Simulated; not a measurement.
BP (I-4m2), PBE with spin-orbit coupling, rigid bands: Condition of this run: uniaxial stress along [001] of -28 GPa (compression positive) (the target of the relaxation). band gap 0.57 eV, N_c = 2.57e19 cm⁻³ and N_v = 1.34e19 cm⁻³ at 300 K, conductivity masses along x (a = (0.00, 2.23, 2.46) Å; b = (2.23, 0.00, 2.46) Å; c = (2.23, 2.23, 0.00) Å) of 0.386 mₑ (electrons) and 0.335 mₑ (holes). Take k_BT = 0.02585 eV.

Q: A film of it is 8 nm thick, with its normal along the direction named. Estimate the confinement energies in an infinite well.

A: ħ²π²/(2m t²) = 0.376 eV·nm²/(m/mₑ × t²) gives 15.2 meV for electrons and 17.5 meV for holes, so the gap would widen to about 0.60 eV. Finite barriers and nonparabolic bands lower this, and with several valleys or bands the heaviest mass along the normal sets the lowest level, not this average.

Q: Find the intrinsic carrier density and the intrinsic Fermi level.

A: n_i = √(N_c N_v) exp(−E_g/2k_BT) = 1.86e19 × exp(−11.02) = 3.0e14 cm⁻³. The level lies (k_BT/2) ln(N_v/N_c) = -8 meV from mid-gap (positive towards the conduction band). Each 0.1 eV added to the gap lowers n_i by a factor of 6.9.

Q: What thermal injection velocity √(2k_BT/πm) limits a ballistic channel along the direction named?

A: 8.66e6 cm/s for electrons and 9.30e6 cm/s for holes, a ratio of √(m_h/m_e) = 0.932, for dilute carriers.

Rigid, parabolic bands with the computed gap; masses take one relaxation time for all states. Geometry: cell and atoms relaxed with PBEsol.
